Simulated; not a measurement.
# La(Sc,Lu)O3: La₂LuScO₆

A 40-atom cell of La(Sc,Lu)O3 started in the GdFeO3-type perovskite structure, site fractions Sc 0.500, Lu 0.500, short-range order 0.00 in the first shell of the mixed sites (0 is random, a negative value favours unlike neighbours), space group Cm at the end.

Level of theory: PBE (plane waves to 420 eV, PAW). Scalar-relativistic, without spin–orbit coupling; PBE gaps are too small against experiment. Its k-point mesh 3×3×3, Fermi–Dirac width 0.01 eV.

The volume per atom comes out as 14.24 Å³ and the La–O bonds is 2.658 Å on average, from 2.341 to 3.318 (65). The La–Sc bonds is 3.568 Å on average, from 3.363 to 3.872 (32), the La–Lu bonds is 3.628 Å on average, from 3.386 to 3.906 (32) and the O–Sc bonds is 2.142 Å on average, from 2.104 to 2.185 (24). The check of the structure type is not passed: over a tenth of the atoms count other neighbours than the ideal type within 1.2 times their shortest bond (scaled by covalent radii), so no mixing enthalpy is given and the PBE gap over the mesh and listed points off it is 3.94 eV.

```xyz
40
Lattice="-5.9435 0.0000 -5.7722 5.9502 0.0000 -5.7791 0.0033 -8.2899 -5.7757" Properties=species:S:1:pos:R:3 pbc="T T T"
La     3.2051    -6.2174   -11.4008
La    -2.6239    -6.2174   -11.5414
La     2.6917    -2.1156    -5.8535
La    -3.2551    -2.0293    -5.8500
La    -0.2908    -2.0926    -2.8029
La    -0.2875    -2.0523    -8.5786
La     0.3409    -6.2174    -8.8244
La     0.2152    -6.2174   -14.4060
Sc     0.0103    -0.0260    -5.7499
Lu    -0.0060     0.0211    -0.0151
Sc     2.9728    -0.0113    -2.8915
Lu    -2.9757     0.0098    -2.8830
Sc     2.9761    -4.1336    -8.6671
Lu    -2.9724    -4.1547    -8.6587
Sc     0.0136    -4.1189   -11.5256
Lu    -0.0027    -4.1660    -5.7907
O      1.7823    -4.6206   -10.3788
O     -4.1160    -4.6412   -10.4519
O      4.1721    -3.7454    -6.9328
O     -1.7763    -3.5303    -6.9319
O      1.2411    -3.6355    -7.5543
O     -4.8066    -3.6680    -7.4732
O      4.7326    -4.6561    -9.7826
O     -1.1407    -4.6182    -9.8390
O     -1.2108    -7.7787   -15.5548
O     -1.1407    -7.8166    -9.8390
O      1.1402    -0.4769    -7.4766
O      1.2378    -0.5094    -1.7787
O      4.1705    -0.6146    -6.9353
O     -1.7747    -0.3995    -6.9294
O      1.7823    -7.8142   -10.3788
O     -4.1160    -7.7936   -10.4519
O     -0.1889    -6.2174   -12.0999
O     -0.3455    -6.2174    -6.5254
O      0.2676    -2.1186   -10.9007
O      0.2643    -2.0263    -5.1251
O      3.2417    -2.1327    -9.3169
O     -2.7051    -2.0122    -9.3134
O      2.7514    -6.2174    -8.0824
O     -3.2869    -6.2174    -7.9454
```
